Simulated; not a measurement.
composition Si7Ge, cell Si56Ge8, first heated far above this temperature, then brought to it, which lies above the melting points of both silicon and germanium [in the run: it was liquid; mean temperature 1824 K (target 1820 K); density 2.86 g/cm³; one k-point, which a denser mesh shifts by 0.1 GPa in pressure and 0.09 eV/Å in forces]. The atoms began on random sites, and all diffused away from them. Bonds are counted up to Ge-Ge 3.46 Å, Ge-Si 3.42 Å, Si-Si 3.30 Å.

Task: What distribution of Ge-Si-Si angles does the program with PBE give?

Result: mean 99°, standard deviation 33°.
```
angle (°) | p (1/°)
      1.5 |  0.0000
      4.5 |  0.0000
      7.5 |  0.0000
     10.5 |  0.0000
     13.5 |  0.0000
     16.5 |  0.0000
     19.5 |  0.0000
     22.5 |  0.0000
     25.5 |  0.0000
     28.5 |  0.0000
     31.5 |  0.0000
     34.5 |  0.0000
     37.5 |  0.0000
     40.5 | # 0.0004
     43.5 | ###### 0.0021
     46.5 | ############## 0.0051
     49.5 | ###################### 0.0076
     52.5 | ############################ 0.0097
     55.5 | ############################# 0.0100
     58.5 | ########################### 0.0094
     61.5 | ############################ 0.0097
     64.5 | ############################ 0.0097
     67.5 | ########################### 0.0094
     70.5 | ############################# 0.0103
     73.5 | ############################ 0.0097
     76.5 | ############################# 0.0100
     79.5 | ############################ 0.0096
     82.5 | ############################## 0.0105
     85.5 | ############################# 0.0103
     88.5 | ############################## 0.0104
     91.5 | ############################# 0.0100
     94.5 | ############################# 0.0102
     97.5 | ############################# 0.0101
    100.5 | ############################ 0.0098
    103.5 | ############################# 0.0102
    106.5 | ############################ 0.0097
    109.5 | ########################### 0.0095
    112.5 | ######################### 0.0087
    115.5 | ########################## 0.0091
    118.5 | ######################## 0.0086
    121.5 | ###################### 0.0078
    124.5 | ###################### 0.0076
    127.5 | ###################### 0.0076
    130.5 | ###################### 0.0076
    133.5 | #################### 0.0070
    136.5 | ################### 0.0066
    139.5 | ################## 0.0064
    142.5 | ################# 0.0058
    145.5 | ################ 0.0057
    148.5 | ################ 0.0055
    151.5 | ############## 0.0048
    154.5 | ############ 0.0044
    157.5 | ########### 0.0039
    160.5 | ########## 0.0035
    163.5 | ######## 0.0030
    166.5 | ####### 0.0024
    169.5 | ##### 0.0019
    172.5 | #### 0.0012
    175.5 | ## 0.0007
    178.5 | # 0.0003
```
